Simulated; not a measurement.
Start of a relaxation of InS on InS on InS (facing atoms over hollows or bridges; InS a predicted or substrate-bound sheet, here free):

```yaml
crystal:
  lattice:
    - [3.87341, 0.00000, 0.00000]
    - [-1.93670, 3.35447, 0.00000]
    - [0.00000, 0.00000, 39.80000]
  atoms:
    - { symbol: S, position: [0.66667, 0.33333, 0.22613] }
    - { symbol: In, position: [0.33333, 0.66667, 0.25603] }
    - { symbol: In, position: [0.33333, 0.66667, 0.32688] }
    - { symbol: S, position: [0.66667, 0.33333, 0.35678] }
    - { symbol: S, position: [0.33333, 0.66667, 0.43467] }
    - { symbol: In, position: [0.66667, 0.33333, 0.46457] }
    - { symbol: In, position: [0.66667, 0.33333, 0.53543] }
    - { symbol: S, position: [0.33333, 0.66667, 0.56533] }
    - { symbol: S, position: [0.66667, 0.33333, 0.64322] }
    - { symbol: In, position: [0.33333, 0.66667, 0.67312] }
    - { symbol: In, position: [0.33333, 0.66667, 0.74397] }
    - { symbol: S, position: [0.66667, 0.33333, 0.77387] }
```

Method: PBE+D3(BJ) (plane waves to 420 eV, PAW). Scalar-relativistic, without spin–orbit coupling. Its k-point mesh 9×9×1, Fermi–Dirac width 0.01 eV. A dipole correction is on.

Held fixed: the whole cell; free forces relaxed under 0.012 eV/Å.

Q: What does it relax into, and how much energy is released?

A: The energy falls by 0.014 eV, and the end has space group P-6m2, which the start had and the run cannot lower; the largest move of an atom within the cell is 0.205 Å (In11).

```yaml
crystal:
  lattice:
    - [3.87341, 0.00000, 0.00000]
    - [-1.93670, 3.35447, 0.00000]
    - [0.00000, 0.00000, 39.80000]
  atoms:
    - { symbol: S, position: [0.66667, 0.33333, 0.23116] }
    - { symbol: In, position: [0.33333, 0.66667, 0.26117] }
    - { symbol: In, position: [0.33333, 0.66667, 0.33145] }
    - { symbol: S, position: [0.66667, 0.33333, 0.36126] }
    - { symbol: S, position: [0.33333, 0.66667, 0.43509] }
    - { symbol: In, position: [0.66667, 0.33333, 0.46489] }
    - { symbol: In, position: [0.66667, 0.33333, 0.53512] }
    - { symbol: S, position: [0.33333, 0.66667, 0.56492] }
    - { symbol: S, position: [0.66667, 0.33333, 0.63873] }
    - { symbol: In, position: [0.33333, 0.66667, 0.66855] }
    - { symbol: In, position: [0.33333, 0.66667, 0.73883] }
    - { symbol: S, position: [0.66667, 0.33333, 0.76884] }
```
